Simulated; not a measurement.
A computed series for KNbO3: pressure series

The reference is KNbO3 (space group P4mm, No. 99; a = 3.9753 Å, c = 4.1075 Å).

Cell and atoms are relaxed at each pressure.

The values are results of r2SCAN (PAW, no spin-orbit coupling), not measurements.

```
case              band gap  volume per atom  width of the top valence band
----------------  --------  ---------------  -----------------------------
base               2.00 eV         12.98 Å³                        1.43 eV
pressure −2 GPa    1.99 eV         13.24 Å³                        1.49 eV
pressure −1 GPa    2.00 eV         13.10 Å³                        1.44 eV
pressure 1.8 GPa   2.01 eV         12.80 Å³                        1.38 eV
pressure 4.2 GPa   2.03 eV         12.60 Å³                        1.35 eV
pressure 9 GPa     2.07 eV         12.28 Å³                        1.29 eV
pressure 18 GPa    2.14 eV         11.82 Å³                        1.23 eV
pressure 30 GPa    2.23 eV         11.34 Å³                        1.27 eV
pressure 45 GPa        [?]              [?]                            [?]
pressure 60 GPa    2.41 eV         10.41 Å³                        1.28 eV
```

Problem. Fill in the withheld entries from the trend.

Solution. 
- pressure 45 GPa, band gap: 2.33 eV
- pressure 45 GPa, volume per atom: 10.84 Å³
- pressure 45 GPa, width of the top valence band: 1.31 eV

Load acts through the strain it causes; cell and atoms are relaxed under it. No phonon test of stability was made. Competing high-pressure phases were not computed. This is not the structure that KNbO3 has at room temperature and ambient pressure.
